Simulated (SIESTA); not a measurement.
One base run on Sr2LiTeO6 (P2_1/c, 20 atoms in the cell) and variants with the functional and its pseudopotentials changed

```
CELL_PARAMETERS angstrom
      5.66202     0.00000     0.00000
      0.00000     5.74773     0.00000
     -5.55413     0.00000     7.90581
ATOMIC_POSITIONS crystal
  Li 0.50000 0.50000 0.00000
  Li 0.50000 0.00000 0.50000
  Sr 0.26046 0.96727 0.75276
  Sr 0.73954 0.03273 0.24724
  Sr 0.73954 0.46727 0.74724
  Sr 0.26046 0.53273 0.25276
  Te 0.00000 0.50000 0.50000
  Te 0.00000 0.00000 0.00000
  O  0.18156 0.51428 0.73948
  O  0.81844 0.48572 0.26052
  O  0.81844 0.01428 0.76052
  O  0.18156 0.98572 0.23948
  O  0.23588 0.23718 0.53275
  O  0.76412 0.76282 0.46725
  O  0.76412 0.73718 0.96725
  O  0.23588 0.26282 0.03275
  O  0.29290 0.70362 0.52614
  O  0.70710 0.29638 0.47386
  O  0.70710 0.20362 0.97386
  O  0.29290 0.79638 0.02614
```

Base run A: GGA PBEsol, numerical atomic orbitals DZP, PseudoDojo PBEsol standard norm-conserving potentials (rewritten from UPF to PSML) in SIESTA, self-consistent single point.

Its settings: XC.functional = GGA; XC.authors = PBEsol; potentials = PseudoDojo PBEsol standard; PAO.BasisSize = DZP; PAO.EnergyShift = 0.005 Ry; MeshCutoff = 350 Ry; kgrid.MonkhorstPack = 6 5 4; OccupationFunction = FD; ElectronicTemperature = 0.05 eV; PAO.Polarization.NonPerturbative = true; MaxSCFIterations = 150; SCF.Mixer.Method = Broyden; SCF.Mixer.Weight = 0.1; SCF.Mixer.History = 6; SCF.DM.Tolerance = 1.0E-05.

The starting cell comes from a database of computed structures (which also holds hypothetical and non-ambient phases and stackings), without a prior relaxation at this level. Its lattice was rescaled by a random factor within 2.5 % of one. Values carry the incompleteness of an atom-centred basis. In the base run, with a pressure of about 8 GPa the cell is away from its equilibrium volume at this level. In the base run, forces exceed 1 eV/Å. The run gives no clean gap (levels at the Fermi energy touch, overlap or are partly filled at this smearing), which alone does not show that the compound is a metal. With Li⁺, Sr²⁺, Te⁶⁺ and O²⁻ the formula is one electron short of charge balance, which leaves a hole and an odd number of electrons per formula unit. All runs are without spin polarisation, so a magnetic state was not tried.

Absolute energies have different zeros for different potentials, functionals, Hubbard and dispersion terms and are not compared across them.

Runs:
- B: XC.functional: GGA → LDA; XC.authors: PBEsol → PW92; pseudopotentials: PseudoDojo PBEsol standard → PseudoDojo LDA standard [LDA PW92]
- C: XC.authors: PBEsol → BLYP; pseudopotentials: PseudoDojo PBEsol standard → PseudoDojo PBE standard [GGA BLYP] (the potentials were made with PBE, not BLYP, so the change mixes the functional with this mismatch)

| run | pressure (GPa) | largest force (eV/Å) |
|---|---|---|
| A | 8.22 | 2.161 |
| B | 3.61 | 1.962 |
| C | 17.50 | 2.684 |

Run C against A: The pressure goes from 8.22 to 17.50 GPa and the largest force goes from 2.161 to 2.684 eV/Å.

Run B against A: The pressure goes from 8.22 to 3.61 GPa and the largest force goes from 2.161 to 1.962 eV/Å.

Left out of this page: 5 runs of the series held back from this collection.
